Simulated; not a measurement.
SiC (zinc blende, 3C), cut as [112] wire, round, centred on atom, 0.55 nm across, its surface passivated with hydrogen; geometry relaxed with PBE. The relaxation kept the symmetry of its start, so a lower minimum of less symmetry isn't excluded. The period along the axis is held at the bulk value. With PBE run with an electronic-structure code the gap on the k-mesh of the run is 4.58 eV. k-points: Γ-centred 1×1×5 mesh; occupations: Fermi-Dirac, 0.020 eV; spin polarisation not allowed. No spin-orbit coupling.

Problem. What gap does HSE06 give on the same geometry and mesh?

Solution. 5.67 eV, wider by 1.09 eV.
